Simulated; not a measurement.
Consider the energy change from cell B to cell A (C + 4 H + S taken out, in a slab cell with 25 atoms a plane). Reaction: cell B → cell A + 1/2 C2H6S2 (gas) + 1/2 H2 (gas). Negative: the products are lower in energy.

Cell A: a layer of MoS2 (R3m), 74 atoms, hexagonal cell of 15.77 Å (215.3 Å²), symmetry P3m1 within 0.02 Å, 3.3 Å thick under 16 Å of vacuum, in-plane vectors held at the crystal's; planes from bottom to top: S25 | Mo25 | S24; S missing from the crystal's sites; the host is a cell whose start was taken from, or built on, an entry of a structure database, and that this text hasn't matched to a measured one; spin state with PBE: run without spin, k-point mesh 2×2×1.
```
CELL_PARAMETERS angstrom
     15.76564     0.00000     0.00000
     -7.88282    13.65344     0.00000
      0.00000     0.00000    18.95546
ATOMIC_POSITIONS crystal
  S  0.13364 0.06629 0.41829
  Mo 0.06725 0.13361 0.50052
  S  0.13442 0.06801 0.58361
  S  0.13333 0.26667 0.41737
  Mo 0.06725 0.33365 0.50052
  S  0.13604 0.26802 0.58220
  S  0.13364 0.46735 0.41829
  Mo 0.06664 0.53327 0.50149
  S  0.13442 0.46641 0.58361
  S  0.13345 0.66690 0.41922
  Mo 0.06641 0.73321 0.50187
  S  0.13315 0.66630 0.58456
  S  0.13345 0.86655 0.41922
  Mo 0.06664 0.93336 0.50149
  S  0.13315 0.86685 0.58456
  S  0.33307 0.06614 0.41847
  Mo 0.26776 0.13444 0.50049
  S  0.33411 0.06822 0.58382
  S  0.33446 0.26611 0.41546
  Mo 0.26923 0.33462 0.49830
  S  0.33912 0.27264 0.58098
  S  0.33446 0.46835 0.41546
  Mo 0.26776 0.53332 0.50049
  S  0.33912 0.46648 0.58098
  S  0.33307 0.66693 0.41847
  Mo 0.26679 0.73321 0.50187
  S  0.33411 0.66589 0.58382
  S  0.33310 0.86655 0.41922
  Mo 0.26679 0.93359 0.50187
  S  0.33370 0.86685 0.58456
  S  0.53265 0.06629 0.41829
  Mo 0.46668 0.13444 0.50049
  S  0.53359 0.06801 0.58361
  S  0.53165 0.26611 0.41546
  Mo 0.46879 0.33758 0.49598
  S  0.53352 0.27264 0.58098
  S  0.53333 0.46667 0.41234
  Mo 0.46879 0.53121 0.49598
  S  0.53165 0.66554 0.41546
  Mo 0.46668 0.73224 0.50049
  S  0.53352 0.66088 0.58098
  S  0.53265 0.86636 0.41829
  Mo 0.46673 0.93336 0.50149
  S  0.53359 0.86558 0.58361
  S  0.73307 0.06654 0.41800
  Mo 0.66635 0.13361 0.50052
  S  0.73309 0.06655 0.58309
  S  0.73333 0.26667 0.41737
  Mo 0.66538 0.33462 0.49830
  S  0.73198 0.26802 0.58220
  S  0.73389 0.46835 0.41546
  Mo 0.66242 0.53121 0.49598
  S  0.72736 0.46648 0.58098
  S  0.73389 0.66554 0.41546
  Mo 0.66538 0.73077 0.49830
  S  0.72736 0.66088 0.58098
  S  0.73333 0.86667 0.41737
  Mo 0.66635 0.93275 0.50052
  S  0.73198 0.86396 0.58220
  S  0.93346 0.06654 0.41800
  Mo 0.86667 0.13333 0.50052
  S  0.93345 0.06655 0.58309
  S  0.93346 0.26693 0.41800
  Mo 0.86639 0.33365 0.50052
  S  0.93345 0.26691 0.58309
  S  0.93371 0.46735 0.41829
  Mo 0.86556 0.53332 0.50049
  S  0.93199 0.46641 0.58361
  S  0.93386 0.66693 0.41847
  Mo 0.86556 0.73224 0.50049
  S  0.93178 0.66589 0.58382
  S  0.93371 0.86636 0.41829
  Mo 0.86639 0.93275 0.50052
  S  0.93199 0.86558 0.58361
```

Cell B: a layer of MoS2 (R3m), 80 atoms, hexagonal cell of 15.77 Å (215.3 Å²), symmetry P1 within 0.02 Å, 5.2 Å thick under 16 Å of vacuum, in-plane vectors held at the crystal's; planes from bottom to top: S25 | Mo25 | S25 | H | CH3, its two faces unlike (dipole correction applied); added, foreign or displaced atoms, above the top plane: CH3 bound through C to 1 S at 1.81 Å; H bound to 1 S at 1.43 Å; the host is a cell whose start was taken from, or built on, an entry of a structure database, and that this text hasn't matched to a measured one; spin state with PBE: run without spin, k-point mesh 2×2×1.
```xyz
80
Lattice="15.7656 0.0000 0.0000 -7.8828 13.6534 0.0000 0.0000 0.0000 21.0722" Properties=species:S:1:pos:R:3 pbc="T T T"
S      1.5642     0.9155     7.9061
Mo    -0.0115     1.8281     9.4738
S      1.5565     0.9179    11.0511
S     -0.0173     3.6492     7.9064
Mo    -1.5881     4.5586     9.4819
S     -0.0064     3.6482    11.0411
S     -1.6012     6.3801     7.9146
Mo    -3.1613     7.2900     9.4926
S     -1.5799     6.3770    11.0531
S     -3.1777     9.1062     7.9216
Mo    -4.7435    10.0145     9.4979
S     -3.1607     9.1114    11.0613
S     -4.7457    11.8288     7.9198
Mo    -6.3209    12.7545     9.4784
S     -4.7472    11.8454    11.0521
S      4.7210     0.9227     7.9188
Mo     3.1337     1.8233     9.4793
S      4.7099     0.9141    11.0513
S      3.1406     3.6368     7.9010
Mo     1.5640     4.5606     9.4671
S      3.1366     3.6480    11.0352
S      1.5438     6.3773     7.8924
Mo    -0.0170     7.2882     9.4754
S      1.5621     6.3807    11.0374
S     -0.0259     9.1105     7.9052
Mo    -1.5949    10.0204     9.4809
S     -0.0118     9.1130    11.0403
S     -1.5972    11.8408     7.9112
Mo    -3.1693    12.7506     9.4825
S     -1.5902    11.8412    11.0479
S      7.8669     0.9257     7.9173
Mo     6.2970     1.8273     9.4940
S      7.8753     0.9093    11.0533
S      6.3243     3.6565     7.9362
Mo     4.7169     4.5426     9.4647
S      6.2784     3.6346    11.0740
S      4.6840     6.3655     7.8734
Mo     3.1125     7.3001     9.4531
S      3.1265     9.1191     7.8820
Mo     1.5575    10.0242     9.4637
S      3.1435     9.1240    11.0153
S      1.5547    11.8469     7.8995
Mo    -0.0166    12.7519     9.4760
S      1.5656    11.8408    11.0339
S     11.0209     0.9282     7.9048
Mo     9.4515     1.8213     9.4845
S     11.0331     0.9063    11.0460
S      9.4337     3.6693     7.9495
Mo     7.8864     4.5843     9.5554
S      9.4701     3.6221    11.0767
S      7.9072     6.3692     7.9416
Mo     6.2850     7.3199     9.3594
S      8.0328     6.2859    11.3190
S      6.3003     9.1517     7.8496
Mo     4.7143    10.0293     9.4379
S      6.2918     9.0893    10.9955
S      4.7142    11.8579     7.8850
Mo     3.1404    12.7533     9.4643
S      4.7192    11.8342    11.0248
S     14.1767     0.9258     7.9015
Mo    12.6020     1.8288     9.4768
S     14.1780     0.9129    11.0382
S     12.5920     3.6569     7.9174
Mo    11.0330     4.5548     9.5078
S     12.6163     3.6373    11.0594
S     11.0004     6.3838     7.9521
Mo     9.4379     7.2625     9.5643
S     11.0561     6.3691    11.0854
S      9.4486     9.0804     7.9446
Mo     7.8637    10.0263     9.4691
S      9.4313     9.1369    11.0720
S      7.8794    11.8435     7.9011
Mo     6.2944    12.7541     9.4622
S      7.8617    11.8436    11.0371
C      4.6627     6.4014    12.7270
S      4.7682     6.4063    10.9187
H      5.6748     6.5967    13.0982
H      3.9652     7.1916    13.0231
H      4.3054     5.4128    13.0331
H      9.0146     5.7143    12.1861
```

Reference: an isolated C2H6S2 molecule (singlet) in a box of 16 × 13 × 14 Å.
```xyz
10

C      1.8529    -0.3349    -0.1403
S      0.7079     0.4299    -1.3338
S     -0.6251     1.4319    -0.1553
C     -1.8604     0.1640     0.2771
H      2.3183     0.4305     0.4897
H      2.6249    -0.8357    -0.7407
H      1.3408    -1.0812     0.4774
H     -2.3102    -0.2581    -0.6279
H     -2.6321     0.6818     0.8634
H     -1.4169    -0.6282     0.8906
```

Reference: an isolated H2 molecule (singlet) in a box of 11 × 11 × 13 Å.

Computed with an electronic-structure code (plane waves, PAW), the program's default PAW set, cutoff 420 eV, 500 eV for r2SCAN. The structures are at rest with PBE+D3(BJ), within the held lattices; other levels are single points on them. HSE06 runs on coarser k-point meshes, mended by the PBE difference between the two meshes. Neutral cells; Fermi-Dirac smearing of at most 0.05 eV in the solids, energies taken to zero width. The lattices are those relaxed with PBE+D3(BJ), so at other levels the solids can be strained, which adds to the spread. Larger cells are relaxed from a start prepared with the learned potential CHGNet, on a coarser mesh till forces fall under 0.03 eV/Å, which some starts already meet. A dispersion term (D3(BJ), or D4 for r2SCAN) was computed beside these levels and is taken off wherever the name lacks it. The PAW files were made for PBE and serve at the other functionals too. Space groups of crystals are read within 0.01 Å. Nuclei at rest; no vibrational terms. No structure search was made; lower ones may exist. The d electrons get no Hubbard U. Values are for these cell sizes. Cell A has symmetry P3m1 within 0.02 Å and got no random move, so less symmetric positions, which may lie lower, weren't tried.

Task: Predict the value from r2SCAN.

Result: 0.13 eV, for cell B → cell A + 1/2 C2H6S2 (gas) + 1/2 H2 (gas).

Task: List the value at the remaining levels and say how far they part.

Result: 
```csv
Functional,value (eV),less r2SCAN
PBE,-0.11,-0.24
PBE+D3(BJ),0.75,0.62
r2SCAN+D4,0.45,0.32
HSE06,0.18,0.05
```

The levels shown span 0.86 eV, from PBE (-0.11) to PBE+D3(BJ) (0.75). They disagree on the sign.

The program is a code for electronic structure.
